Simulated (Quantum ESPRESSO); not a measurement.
# Worked example: self-consistent single point of In2Ni3Se2 (R-3m, 7 atoms in the cell) in Quantum ESPRESSO

Method of the run: LDA (PZ), PSlibrary PAW (LDA) pseudopotentials (plane waves; Quantum ESPRESSO).

The input file:

```fortran
&control
  calculation = 'scf'
  prefix = 'pwscf'
  outdir = './work'
  pseudo_dir = './'
  tprnfor = .true.
  tstress = .true.
/
&system
  ibrav = 0
  nat = 7
  ntyp = 3
  ecutwfc = 50
  ecutrho = 300
  occupations = 'smearing'
  smearing = 'cold'
  degauss = 0.0073499
/
&electrons
  conv_thr = 1.0e-11
/
ATOMIC_SPECIES
In   114.8180  In.pz-dn-kjpaw_psl.1.0.0.UPF
Ni    58.6934  Ni.pz-n-kjpaw_psl.1.0.0.UPF
Se    78.9710  Se.pz-n-kjpaw_psl.1.0.0.UPF
CELL_PARAMETERS angstrom
   2.71008503     1.56466832     4.71745700
  -2.71008503     1.56466832     4.71745700
   0.00000000    -3.12933664     4.71745700
ATOMIC_POSITIONS angstrom
In    0.00000000    0.00000000    0.00000000
In    0.00000000    0.00000000    7.07618550
Ni    0.00000000   -1.56466832    2.35872850
Ni    1.35504251    0.78233416    2.35872850
Ni   -1.35504251    0.78233416    2.35872850
Se    0.00000000    0.00000000    4.00214899
Se    0.00000000    0.00000000   10.15022200
K_POINTS automatic
5 5 5  0 0 0
```

Output (repeated stretches shortened):

```
     file In.pz-dn-kjpaw_psl.1.0.0.UPF: wavefunction(s)  5S 5P 4D renormalized
     file Ni.pz-n-kjpaw_psl.1.0.0.UPF: wavefunction(s)  4S 3D renormalized
     file Se.pz-n-kjpaw_psl.1.0.0.UPF: wavefunction(s)  4S renormalized
     Message from routine setup:
     using ibrav=0 with symmetry is DISCOURAGED, use correct ibrav instead
     G-vector sticks info
     --------------------
     sticks:   dense  smooth     PW     G-vecs:    dense   smooth      PW
     Sum        2303    1533    443                71161    38573    6063

     bravais-lattice index     =            0
     lattice parameter (alat)  =      10.6978  a.u.
     unit-cell volume          =     809.9552 (a.u.)^3
     number of atoms/cell      =            7
     number of atomic types    =            3
     number of electrons       =        68.00
     number of Kohn-Sham states=           41
     kinetic-energy cutoff     =      50.0000  Ry
     charge density cutoff     =     300.0000  Ry
     scf convergence threshold =      1.0E-11
     mixing beta               =       0.7000
     number of iterations used =            8  plain     mixing
     Exchange-correlation= SLA  PZ   NOGX NOGC
                           (   1   1   0   0   0   0   0)

     crystal axes: (cart. coord. in units of alat)
               a(1) = (   0.478727   0.276393   0.833323 )
               a(2) = (  -0.478727   0.276393   0.833323 )
               a(3) = (   0.000000  -0.552787   0.833323 )

     reciprocal axes: (cart. coord. in units 2 pi/alat)
               b(1) = (  1.044436  0.603005  0.400005 )
               b(2) = ( -1.044436  0.603005  0.400005 )
               b(3) = (  0.000000 -1.206011  0.400005 )

     ./In.pz-dn-kjpaw_psl.1.0.0.UPF
     Pseudo is Projector augmented-wave + core cor, Zval = 13.0
     Shape of augmentation charge: PSQ
     Using radial grid of 1241 points,  6 beta functions with:
     Q(r) pseudized with 0 coefficients

     ./Ni.pz-n-kjpaw_psl.1.0.0.UPF
     Pseudo is Projector augmented-wave + core cor, Zval = 10.0
     Shape of augmentation charge: PSQ
     Using radial grid of 1195 points,  6 beta functions with:
     Q(r) pseudized with 0 coefficients

     ./Se.pz-n-kjpaw_psl.1.0.0.UPF
     Pseudo is Projector augmented-wave + core cor, Zval =  6.0
     Shape of augmentation charge: PSQ
     Using radial grid of 1211 points,  4 beta functions with:
     Q(r) pseudized with 0 coefficients

     atomic species   valence    mass     pseudopotential
     In               13.00   114.81800     In( 1.00)
     Ni               10.00    58.69340     Ni( 1.00)
     Se                6.00    78.97100     Se( 1.00)

     12 Sym. Ops., with inversion, found

   Cartesian axes

     site n.     atom                  positions (alat units)
         1        In     tau(   1) = (   0.0000000   0.0000000   0.0000000  )
         2        In     tau(   2) = (   0.0000000   0.0000000   1.2499842  )
         3        Ni     tau(   3) = (   0.0000000  -0.2763934   0.4166614  )
         4        Ni     tau(   4) = (   0.2393637   0.1381967   0.4166614  )
         5        Ni     tau(   5) = (  -0.2393637   0.1381967   0.4166614  )
         6        Se     tau(   6) = (   0.0000000   0.0000000   0.7069660  )
         7        Se     tau(   7) = (   0.0000000   0.0000000   1.7930023  )

     number of k points=    19  Marzari-Vanderbilt smearing, width (Ry)=  0.0073
                       cart. coord. in units 2pi/alat
        k(    1) = (   0.0000000   0.0000000   0.0000000), wk =   0.0160000
        k(    2) = (   0.0000000  -0.2412021   0.0800010), wk =   0.0960000
        k(    3) = (   0.0000000  -0.4824043   0.1600020), wk =   0.0960000
   [... 16 lines left out ...]

     Dense  grid:    71161 G-vectors     FFT dimensions: (  60,  60,  60)

     Smooth grid:    38573 G-vectors     FFT dimensions: (  50,  50,  50)

     Initial potential from superposition of free atoms

     starting charge      67.9938, renormalised to      68.0000

     Self-consistent Calculation

     iteration #  1     ecut=    50.00 Ry     beta= 0.70
     Davidson diagonalization with overlap
     ethr =  1.00E-02,  avg # of iterations =  2.8

     total energy              =   -1707.03396920 Ry
     estimated scf accuracy    <       2.75318607 Ry

     iteration #  2     ecut=    50.00 Ry     beta= 0.70
     Davidson diagonalization with overlap
     ethr =  4.05E-03,  avg # of iterations =  6.8

     total energy              =   -1699.89221291 Ry
     estimated scf accuracy    <     102.66880035 Ry

     iteration #  3     ecut=    50.00 Ry     beta= 0.70
     Davidson diagonalization with overlap
     ethr =  4.05E-03,  avg # of iterations =  5.9

     total energy              =   -1709.05684424 Ry
     estimated scf accuracy    <       0.22504290 Ry

   [... 9 blocks of this kind left out ...]

     iteration # 13     ecut=    50.00 Ry     beta= 0.70
     Davidson diagonalization with overlap
     ethr =  1.16E-13,  avg # of iterations =  4.7

     total energy              =   -1709.06413958 Ry
     estimated scf accuracy    <          2.7E-11 Ry

     iteration # 14     ecut=    50.00 Ry     beta= 0.70
     Davidson diagonalization with overlap
     ethr =  1.00E-13,  avg # of iterations =  1.3

     End of self-consistent calculation

          k = 0.0000 0.0000 0.0000 (  4821 PWs)   bands (ev):

    -4.0319  -3.5932  -3.5932  -3.5469  -3.5469  -3.4903  -3.4526  -3.3862
    -3.3862  -3.3453  -3.3453  -2.4120   4.1826   5.0637   5.5573   5.5573
     6.2693   6.8359   7.5997   7.5997   8.3826   8.3826   8.6346   9.0252
     9.0252   9.1094   9.3665   9.3665   9.4319   9.4319   9.6045   9.8136
     9.8136  10.4017  10.6119  10.6119  11.0882  11.3377  14.5315  14.5315
    15.9748

          k = 0.0000-0.2412 0.0800 (  4836 PWs)   bands (ev):

    -3.9041  -3.6362  -3.5866  -3.5377  -3.5368  -3.4749  -3.4526  -3.3843
    -3.3831  -3.3547  -3.3531  -2.4741   4.0506   5.0887   5.1685   5.6007
     6.2537   6.7178   7.1495   7.7209   8.3093   8.3914   8.5351   8.7640
     9.0254   9.0679   9.1489   9.2447   9.4964   9.6084   9.6351   9.9046
    10.0814  10.6437  10.8201  11.0635  11.6220  12.5715  14.7337  14.7931
    15.0733

   [... 17 blocks of this kind left out ...]

     the Fermi energy is    10.9243 ev

!    total energy              =   -1709.06413958 Ry
     estimated scf accuracy    <          2.1E-12 Ry
     smearing contrib. (-TS)   =       0.00021047 Ry
     internal energy E=F+TS    =   -1709.06435005 Ry

     The total energy is F=E-TS. E is the sum of the following terms:
     one-electron contribution =    -152.35245174 Ry
     hartree contribution      =     152.94178603 Ry
     xc contribution           =    -227.23318887 Ry
     ewald contribution        =    -388.16090453 Ry
     one-center paw contrib.   =   -1094.25959095 Ry

     convergence has been achieved in  14 iterations

     Forces acting on atoms (cartesian axes, Ry/au):

     atom    1 type  1   force =     0.00000000    0.00000000   -0.00000000
     atom    2 type  1   force =    -0.00000000    0.00000000    0.00000000
     atom    3 type  2   force =     0.00000000    0.00000000   -0.00000000
     atom    4 type  2   force =     0.00000000   -0.00000000    0.00000000
     atom    5 type  2   force =    -0.00000000   -0.00000000   -0.00000000
     atom    6 type  3   force =    -0.00000000    0.00000000   -0.00683095
     atom    7 type  3   force =     0.00000000   -0.00000000    0.00683095

     Total force =     0.009660     Total SCF correction =     0.000001

          total   stress  (Ry/bohr**3)                   (kbar)     P=      -62.84
  -0.00044018  -0.00000000   0.00000000          -64.75       -0.00        0.00
   0.00000000  -0.00044018   0.00000000            0.00      -64.75        0.00
   0.00000000   0.00000000  -0.00040115            0.00        0.00      -59.01

   JOB DONE.
```

The run converged in 14 iterations.

The starting cell comes from a database of computed structures (which also holds hypothetical and non-ambient phases and stackings), without a prior relaxation at this level. Spin polarisation is off, so a magnetic state, if there is one, cannot be reached. With a pressure of about -6 GPa the cell is away from its equilibrium volume at this level.

Cost on one core of a shared machine: roughly 3 min.
